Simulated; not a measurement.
Given:

```yaml
crystal:
  lattice:
    - [4.06232, 0.00000, 0.00000]
    - [-2.03116, 3.51807, 0.00000]
    - [0.00000, 0.00000, 6.67611]
  atoms:
    - { symbol: Al, position: [0.66667, 0.33333, 0.99991] }
    - { symbol: Al, position: [0.33333, 0.66667, 0.49991] }
    - { symbol: As, position: [0.66667, 0.33333, 0.62529] }
    - { symbol: As, position: [0.33333, 0.66667, 0.12529] }
```

No spin polarisation.

Calculations: PBE (PAW; 420 eV plane waves; without spin-orbit coupling), earlier PAW set. Settings: 9×9×5 k-points, 0.05 eV Fermi–Dirac smearing.

Problem. Predict the band gap, gap character and valence-band top at Γ.

Solution. 
* **Band gap**: 1.65 eV
* **Gap character**: direct at Γ
* **Valence-band top at Γ (three highest levels, from the VBM)**: 0.00, 0.00, -0.12 eV

Load acts through the strain it causes; cell and atoms are relaxed under it. Whether these cells are dynamically stable was not tested. The cell was made from AlAs in the wurtzite structure (space group P6_3mc, No. 186; a model cell, its experimental status unchecked) by this change: pressure −1 GPa. This is not the structure that AlAs has at room temperature and ambient pressure.
